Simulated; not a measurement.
Some atoms of an NVE trajectory of Mo (bcc), cell Mo54, with the crystal as the starting point, held near 7 GPa [in the run: it stayed crystalline; mean temperature 287 K (target 300 K); density 10.31 g/cm³]; time step 3.0 fs, velocity Verlet. All values below come from PBE (plane waves, PAW). On the run's last frame a denser k-mesh moved the forces by 0.097 eV/Å rms, the static pressure by 0.49 GPa and the free energy by -7 meV/atom, which is about how far such values are converged.

```
atom  mass (u)                x y z (Å)                       v (Å/fs)                F (eV/Å)
----  --------  -----------------------  -----------------------------  ----------------------
Mo24    95.950  4.87823 1.64545 7.96317    0.001145 -0.000455 0.000774   0.1129 0.4571 -0.1951
Mo37    95.950  6.46840 0.02153 0.07024   -0.001728 0.001462 -0.000633   -0.6234 0.6580 0.2272
Mo38    95.950  7.98138 1.62475 1.69578  -0.002548 -0.002512 -0.001530   0.4945 0.1035 -0.0018
Mo49    95.950  6.46170 6.30567 0.10064  -0.003437 -0.002694 -0.000905  -0.5430 0.4530 -0.3819
```

Give their positions one step later.

x' = x + vΔt + FΔt²/(2m), with 1 eV/(Å·u) = 0.0096485 Å/fs².
```tsv
atom	x' y' z' (Å)
Mo24	4.88171 1.64429 7.96540
Mo37	6.46294 0.02622 0.06844
Mo38	7.97396 1.61726 1.69119
Mo49	6.45114 6.29780 0.09776
```
